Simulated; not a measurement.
Starting geometry of a relaxation of a model of amorphous Si26O46, as a machine-learned potential (CHGNet) left it. It is a model cell: composition and starting density were chosen by hand, and all elements were melted together. Formal charges leave 12 electrons over.

```yaml
crystal:
  lattice:
    - [10.27550, 0.00000, 0.00000]
    - [0.00000, 10.27550, 0.00000]
    - [0.00000, 0.00000, 10.27550]
  atoms:
    - { symbol: Si, position: [0.16631, 0.85089, 0.51340] }
    - { symbol: Si, position: [0.46323, 0.57459, 0.49243] }
    - { symbol: Si, position: [0.24927, 0.12697, 0.61409] }
    - { symbol: Si, position: [0.95507, 0.87266, 0.98029] }
    - { symbol: Si, position: [0.38354, 0.87539, 0.89340] }
    - { symbol: Si, position: [0.21553, 0.44031, 0.52574] }
    - { symbol: Si, position: [0.11508, 0.22460, 0.35326] }
    - { symbol: Si, position: [0.92341, 0.98420, 0.41535] }
    - { symbol: Si, position: [0.48460, 0.90815, 0.18418] }
    - { symbol: Si, position: [0.28882, 0.66791, 0.71347] }
    - { symbol: Si, position: [0.10619, 0.66049, 0.11257] }
    - { symbol: Si, position: [0.61357, 0.94312, 0.70089] }
    - { symbol: Si, position: [0.13911, 0.47172, 0.87307] }
    - { symbol: Si, position: [0.51474, 0.37252, 0.01775] }
    - { symbol: Si, position: [0.69981, 0.29271, 0.25533] }
    - { symbol: Si, position: [0.34101, 0.75264, 0.27718] }
    - { symbol: Si, position: [0.14068, 0.05013, 0.86412] }
    - { symbol: Si, position: [0.67294, 0.38589, 0.54274] }
    - { symbol: Si, position: [0.95569, 0.43009, 0.22639] }
    - { symbol: Si, position: [0.64045, 0.00964, 0.43012] }
    - { symbol: Si, position: [0.77304, 0.72047, 0.80527] }
    - { symbol: Si, position: [0.86915, 0.46305, 0.73985] }
    - { symbol: Si, position: [0.12969, 0.26506, 0.06821] }
    - { symbol: Si, position: [0.78443, 0.00465, 0.17071] }
    - { symbol: Si, position: [0.67076, 0.51064, 0.94887] }
    - { symbol: Si, position: [0.52405, 0.21435, 0.74591] }
    - { symbol: O, position: [0.19374, 0.22779, 0.21261] }
    - { symbol: O, position: [0.77784, 0.15773, 0.21790] }
    - { symbol: O, position: [0.77466, 0.41971, 0.86013] }
    - { symbol: O, position: [0.79900, 0.41881, 0.24192] }
    - { symbol: O, position: [0.79568, 0.03356, 0.49511] }
    - { symbol: O, position: [0.57924, 0.33307, 0.65790] }
    - { symbol: O, position: [0.63208, 0.09646, 0.73883] }
    - { symbol: O, position: [0.21089, 0.22629, 0.48668] }
    - { symbol: O, position: [0.86890, 0.92183, 0.27963] }
    - { symbol: O, position: [0.17607, 0.73678, 0.62437] }
    - { symbol: O, position: [0.01094, 0.88243, 0.49966] }
    - { symbol: O, position: [0.43838, 0.65746, 0.36156] }
    - { symbol: O, position: [0.30192, 0.74772, 0.84792] }
    - { symbol: O, position: [0.86245, 0.62157, 0.71678] }
    - { symbol: O, position: [0.02331, 0.09995, 0.36997] }
    - { symbol: O, position: [0.57517, 0.30349, 0.16004] }
    - { symbol: O, position: [0.44441, 0.85533, 0.03442] }
    - { symbol: O, position: [0.50154, 0.25412, 0.89705] }
    - { symbol: O, position: [0.99425, 0.34216, 0.09936] }
    - { symbol: O, position: [0.85892, 0.75806, 0.93257] }
    - { symbol: O, position: [0.28892, 0.00225, 0.88822] }
    - { symbol: O, position: [0.20780, 0.35846, 0.96403] }
    - { symbol: O, position: [0.74206, 0.85416, 0.72664] }
    - { symbol: O, position: [0.38850, 0.16935, 0.67164] }
    - { symbol: O, position: [0.86834, 0.99319, 0.03695] }
    - { symbol: O, position: [0.01591, 0.41878, 0.78711] }
    - { symbol: O, position: [0.64324, 0.93873, 0.15268] }
    - { symbol: O, position: [0.09569, 0.13358, 0.99009] }
    - { symbol: O, position: [0.05093, 0.80829, 0.09044] }
    - { symbol: O, position: [0.61563, 0.53015, 0.50366] }
    - { symbol: O, position: [0.24405, 0.52169, 0.76242] }
    - { symbol: O, position: [0.56963, 0.92763, 0.54916] }
    - { symbol: O, position: [0.64262, 0.64298, 0.85437] }
    - { symbol: O, position: [0.49560, 0.88870, 0.78641] }
    - { symbol: O, position: [0.42042, 0.65333, 0.62572] }
    - { symbol: O, position: [0.22525, 0.80469, 0.37622] }
    - { symbol: O, position: [0.37248, 0.44198, 0.48361] }
    - { symbol: O, position: [0.82154, 0.39586, 0.60205] }
    - { symbol: O, position: [0.25308, 0.66363, 0.17194] }
    - { symbol: O, position: [0.09961, 0.59013, 0.96933] }
    - { symbol: O, position: [0.13837, 0.13693, 0.72909] }
    - { symbol: O, position: [0.24868, 0.97935, 0.55983] }
    - { symbol: O, position: [0.03967, 0.92796, 0.85627] }
    - { symbol: O, position: [0.02401, 0.35656, 0.35301] }
    - { symbol: O, position: [0.66572, 0.29241, 0.41303] }
    - { symbol: O, position: [0.00790, 0.57877, 0.21093] }
```

The numbers are results of PBE, scalar-relativistic without spin-orbit coupling (plane waves to 420 eV, PAW), not measurements. Sampling: the zone centre alone; Fermi-Dirac width 0.02 eV; no spin polarisation. The cell may change its volume, not its shape.

Cut-offs for bonds: Si-Si 2.60 Å, Si-O 1.94 Å, O-O 1.58 Å. Two cations that share two anions don't count as bonded, nor two that share one unless they lie closer than Si-Si 2.38 Å.

Q: What does the relaxation do?

A: The energy falls by 33 meV/atom in 42 steps, and the largest force component goes from 2.28 to 0.016 eV/Å. The calculation finished and met its thresholds. The volume changes by +0.2 %, to 1086.6 Å³ (the energy change holds a step of up to some meV/atom where a fresh plane-wave basis is taken at the new cell). Stress components of up to 1.6 GPa stay. Mean coordination at one set of cut-offs (Si counts both O and Si neighbours): Si 3.69 to 3.54, O 2.00 to 2.00. The fall for Si hangs on the cut-off, since some Si-Si pairs end just beyond 2.60 Å. A later run seeded with moments lost them.

Q: Which 12 atoms move most, and how (Å, apart from the cell's own change and a common shift)?

A: 
| atom | dx | dy | dz |
|---|---|---|---|
| Si14 | -0.65 | -1.68 | 0.48 |
| Si23 | 0.77 | -0.02 | 0.05 |
| Si9 | -0.13 | 0.50 | -0.40 |
| O45 | 0.63 | 0.00 | 0.00 |
| O63 | -0.46 | 0.35 | -0.23 |
| Si25 | -0.51 | -0.08 | -0.24 |
| O54 | 0.49 | -0.08 | 0.23 |
| O58 | 0.44 | -0.23 | -0.13 |
| O30 | 0.17 | -0.20 | -0.43 |
| Si6 | -0.39 | 0.20 | -0.11 |
| Si20 | 0.10 | 0.33 | 0.27 |
| O27 | 0.29 | -0.02 | 0.28 |
